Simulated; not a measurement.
A computed series for CsPbCl3: pressure series

Consider CsPbCl$_{3}$ in the cubic perovskite structure (space group Pm-3m, No. 221; a = 5.674 Å).

Cell and atoms are relaxed at each pressure.

The values are results of r2SCAN (PAW, without spin-orbit coupling), not measurements.

Notes on the quantities. enthalpy: H = E + PV relative to the base's energy.

| variant | enthalpy | band gap | shortest interatomic distance |
|---|---|---|---|
| base | – | 2.46 eV | 2.837 Å |
| pressure −2 GPa | -0.48 eV/atom | 2.83 eV | 2.935 Å |
| pressure −1 GPa | -0.23 eV/atom | 2.64 eV | 2.879 Å |
| pressure 3 GPa | +0.65 eV/atom | 1.97 eV | 2.747 Å |
| pressure 7 GPa | +1.44 eV/atom | 1.42 eV | 2.668 Å |
| pressure 15 GPa | +2.87 eV/atom | … | … |
| pressure 30 GPa | +5.21 eV/atom | zero | 2.449 Å |
| pressure 50 GPa | +7.97 eV/atom | zero | 2.351 Å |
| pressure 75 GPa | +11.02 eV/atom | zero | 2.265 Å |
| pressure 100 GPa | +13.81 eV/atom | zero | 2.205 Å |

**Question.** Fill in the withheld entries from the trend.

**Answer.** 
- pressure 15 GPa, band gap: 0.50 eV
- pressure 15 GPa, shortest interatomic distance: 2.566 Å

The mesh was chosen for an insulator and is coarse for the gapless case. Spin-orbit coupling, missing from the scalar runs, can matter with Pb. Load acts through the strain it causes; cell and atoms are relaxed under it. No phonon test of stability was made. Competing high-pressure phases were not computed. The final runs are not spin-polarised. Many cubic perovskites are stable only at high temperature; tilts and polar distortions were not tested. This is not the structure that CsPbCl3 has at room temperature and ambient pressure. A zero or small gap of CsPbCl3 under pressure 30 GPa, CsPbCl3 under pressure 50 GPa and CsPbCl3 under pressure 75 GPa can be the functional's error rather than a property of the material.
